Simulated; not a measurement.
CdS under load (space group P6_3mc), PBE with spin-orbit coupling, rigid bands. Condition of this run: hydrostatic pressure of -0.8 GPa (compression positive) (the target of the relaxation). Band gap 1.19 eV, N_c = 1.28e18 cm⁻³ and N_v = 4.83e19 cm⁻³ at 300 K, conductivity masses along x (a = (4.14, 0.00, 0.00) Å; b = (-2.07, 3.59, 0.00) Å; c = (0.00, 0.00, 6.74) Å) of 0.148 mₑ (electrons) and 1.21 mₑ (holes). Take k_BT = 0.02585 eV.

**Question.** Find the intrinsic carrier density and the intrinsic Fermi level.

**Answer.** n_i = √(N_c N_v) exp(−E_g/2k_BT) = 7.86e18 × exp(−23.02) = 7.9e8 cm⁻³. The level lies (k_BT/2) ln(N_v/N_c) = 47 meV from mid-gap (positive towards the conduction band). Each 0.1 eV added to the gap lowers n_i by a factor of 6.9.

**Question.** What thermal injection velocity √(2k_BT/πm) limits a ballistic channel along the direction named?

**Answer.** 1.40e7 cm/s for electrons and 4.89e6 cm/s for holes, a ratio of √(m_h/m_e) = 2.86, for dilute carriers.

**Question.** A film of it is 5 nm thick, with its normal along the direction named. Estimate the confinement energies in an infinite well.

**Answer.** ħ²π²/(2m t²) = 0.376 eV·nm²/(m/mₑ × t²) gives 102 meV for electrons and 12.4 meV for holes, so the gap would widen to about 1.30 eV. Finite barriers and nonparabolic bands lower this, and with several valleys or bands the heaviest mass along the normal sets the lowest level, not this average.

Rigid bands with the computed gap; masses take one relaxation time for all states. Geometry: cell and atoms relaxed with PBEsol.
